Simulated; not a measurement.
Output of an unnamed-code run (abridged):

```
WARN basis.ecutwfc = 420 eV, the default
WARN dft: RAYON_NUM_THREADS=1 ignored (pool sized by the plan → 1); use --threads N
Pseudopotentials: kind: paw
Pseudopotential: Cd, paw, valence charge 20
Crystal: 4 atoms, lattice volume = 173.041 Å³
Basis set: ecut = 420 eV, 3305 PW (Γ), exchange–correlation on 40×40×320 points (8 copies of the dense FFT grid, shifted against one another)
Bands: 48, of which v1, the nominal top of the filled ones, is band 40 counted from 1 (39 counted from 0)
Symmetry: 1 space group operations
Space group: P1 (ITA 1), of the structure as read, at distance tolerance 5.6e-5 Å
k-points: 25 of 49 (time reversal used)
Initial density: superposition of atomic densities (neutral atoms: chi_scale 0, normalization atom)
Initial wavefunctions: pseudopotential atomic-orbital guess
Eigensolver: davidson
Functional: x = pbe(κ = 0.804, μ = 0.2195149727645171), c = pbe(β = 0.06672455060314922)
iter 1 solved again at ethr=1.10e-3 eV; its pass at ethr=3.10e-3 eV (dr2=8.78e-1 eV) is discarded
SCF iter   1: F=—  HF=-33018.127066 eV  |F-HF|=—  |Δ(HF+E_count)|=         —  Δρ=2.02e-2  dr2=8.91e-1  ethr=1.10e-3  ⟨swp⟩=1.5  Hψ=6220  notcnv=0
all-band conjugate gradients solve this SCF's bands
preconditioner: auto → LDOS
SCF iter   2: F=—  HF=-33018.190472 eV  |F-HF|=—  |Δ(HF+E_count)|=   6.34e-2  Δρ=2.36e-2  dr2=7.36e-1  ethr=1.10e-3  ⟨swp⟩=2.8  Hψ=2425  notcnv=0
SCF iter   3: F=—  HF=-33017.927757 eV  |F-HF|=—  |Δ(HF+E_count)|=   2.63e-1  Δρ=4.74e-3  dr2=3.67e-2  ethr=9.20e-4  ⟨swp⟩=2.4  Hψ=2396  notcnv=0  defer=70
SCF iter   4: F=—  HF=-33017.917740 eV  |F-HF|=—  |Δ(HF+E_count)|=   1.00e-2  Δρ=6.15e-4  dr2=1.35e-3  ethr=4.59e-5  ⟨swp⟩=2.2  Hψ=1921  notcnv=0  defer=70
SCF iter   5: F=—  HF=-33017.918059 eV  |F-HF|=—  |Δ(HF+E_count)|=   3.19e-4  Δρ=2.18e-4  dr2=2.07e-4  ethr=1.69e-6  ⟨swp⟩=2.0  Hψ=1779  notcnv=0  defer=70
SCF iter   6: F=—  HF=-33017.918062 eV  |F-HF|=—  |Δ(HF+E_count)|=   3.69e-6  Δρ=6.52e-5  dr2=9.95e-6  ethr=2.59e-7  ⟨swp⟩=2.0  Hψ=1708  notcnv=0  defer=70
SCF iter   7: F=—  HF=-33017.918054 eV  |F-HF|=—  |Δ(HF+E_count)|=   8.63e-6  Δρ=3.21e-5  dr2=2.58e-6  ethr=1.24e-8  ⟨swp⟩=2.0  Hψ=2050  notcnv=0  defer=70
SCF iter   8: F=—  HF=-33017.918053 eV  |F-HF|=—  |Δ(HF+E_count)|=   4.38e-7  Δρ=6.60e-6  dr2=1.70e-7  ethr=3.23e-9  ⟨swp⟩=2.0  Hψ=1734  notcnv=0  defer=70
SCF iter   9: F=-33017.918053 eV  HF=-33017.918053 eV  |F-HF|=9.44e-9  |Δ(HF+E_count)|=   2.24e-8  Δρ=2.64e-6  dr2=1.61e-8  ethr=1.25e-10  ⟨swp⟩=11.2  Hψ=5137  notcnv=0
SCF 1 converged in 9 iterations: F = -33017.918053 eV  dr2 = 1.61e-8
SCF converged after 9 iterations
Free energy (F): -33017.918053 eV
Harris-Foulkes:  -33017.918053 eV  (|F-HF|=9.44e-9)
Internal energy: -33017.913682 eV  (E = F + TS)
E sigma→0 (E₀):  -33017.915867 eV
Entropy (-TS):   -0.004371 eV (-1.093 meV/atom)
Fermi energy:    5.325980 eV
--- Per-component energies (eV) ---
  E_band       = -2303.916792
  E_kinetic    = 1762.048315
  E_local      = -83323.811592  (includes V_loc(G=0)·N_el)
  E_nonlocal   = 472.777515
  E_hartree    = 40895.499827
  E_xc         = -628.407442
  E_vxc        = -787.227685  (∫ρ·V_xc dr)
  E_paw        = -16390.350257  (= ΣΔE_a)
  E_vpaw       = -2218.666650  (= ΣTr[D̂ρ^β])
  E_aug_tail   = 0.001447  (compensation charges beyond the density's cutoff)
  E_ewald      = 24194.328506
  E_smearing   = -0.004371  (= −TS)
  E_closure    = 0.000000  (closes the sum)
  Σ components = -33017.918053   (vs F -33017.918053, Δ=0.00e0)
--- Forces (eV/Å), atoms counted from 1 ---
  atom   1  Cd    -0.00217693    -0.00103902     0.14510638
  atom   2  Cd     0.00189261    -0.00389831    -0.09071596
  atom   3  Cd    -0.00100268     0.00184833     0.09925413
  atom   4  Cd     0.00128704     0.00308895    -0.15364391
  max |Σ_I F_I| component: 6.42e-7 eV/Å
--- Stress (GPa, compression-positive) ---
        1.110009       0.004246       0.010209
        0.004246       1.110848       0.024952
        0.010209       0.024952      -0.964035
  P = ⅓ Tr σ = 0.4189 GPa (4.189 kbar)
  The stress holds the Pulay correction. Without it, at fixed plane waves, as pw.x and ABINIT print it: P = 0.3988 GPa
--- Band table (eV; the first three rows and the last of 25) ---
  k-point 0: bands = ["-97.5206", "-97.5203", "-97.4890", "-97.4860", "-58.5794", "-58.5792", "-58.5403", "-58.5345", "-58.5265", "-58.5263", "-58.5262", "-58.5260", "-58.4985", "-58.4983", "-58.4954", "-58.4954", "-4.2358", "-4.2081", "-4.1429", [...]
  k-point 1: bands = ["-97.5197", "-97.5195", "-97.4882", "-97.4852", "-58.5782", "-58.5781", "-58.5392", "-58.5370", "-58.5367", "-58.5334", "-58.5292", "-58.5289", "-58.5091", "-58.5061", "-58.5011", "-58.4982", "-4.0596", "-4.0324", "-3.9726", [...]
  k-point 2: bands = ["-97.5178", "-97.5176", "-97.4862", "-97.4833", "-58.5756", "-58.5755", "-58.5611", "-58.5607", "-58.5362", "-58.5354", "-58.5352", "-58.5334", "-58.5313", "-58.5299", "-58.5074", "-58.5044", "-4.1526", "-4.1254", "-4.0701", [...]
  k-point 24: bands = ["-97.5166", "-97.5164", "-97.4850", "-97.4821", "-58.5740", "-58.5738", "-58.5716", "-58.5713", "-58.5439", "-58.5435", "-58.5434", "-58.5406", "-58.5340", "-58.5303", "-58.5158", "-58.5128", "-4.0624", "-4.0343", "-3.9823", [...]
```

The structure:

```
CELL_PARAMETERS angstrom
      2.95847     0.00000     0.00000
     -1.47924     2.56211     0.00000
      0.00000     0.00000    22.82890
ATOMIC_POSITIONS crystal
  Cd 0.34081 0.67420 0.30577
  Cd 0.66956 0.34078 0.43421
  Cd 0.33082 0.66181 0.56558
  Cd 0.65882 0.32321 0.69443
```

### Question
Reconstruct the input of this run.

### Answer
Other spellings and defaults could give the same log, and not every line can be read from it. The input that was run (DFT, PBE, plane waves, PAW files):

Unnamed-code input:
```yaml
# Cd
crystal:
  lattice:
    - [2.958470, 0.000000, 0.000000]
    - [-1.479235, 2.562110, 0.000000]
    - [0.000000, 0.000000, 22.828900]
  atoms:
    - { symbol: Cd, position: [0.340808, 0.674202, 0.305767] }
    - { symbol: Cd, position: [0.669558, 0.340781, 0.434214] }
    - { symbol: Cd, position: [0.330819, 0.661808, 0.565584] }
    - { symbol: Cd, position: [0.658815, 0.323208, 0.694430] }
kpoints:
  mp_grid: { grid: [7, 7, 1] }
hamiltonian:
  xc: pbe
  pseudopotentials: { paw: { folder: ./paw }, kind: paw }
scf:
  occupations: { method: gaussian, width: 0.0073 Ry }
output:
  forces: true
  eigenvalues: true
  stress: true
```

The starting cell comes from a database of computed structures (which also holds hypothetical and non-ambient phases and stackings), without a prior relaxation at this level. The slab is cut from that crystal, and its faces are unrelaxed. Its atoms were displaced at random.

The unnamed code is a program for electronic structure.
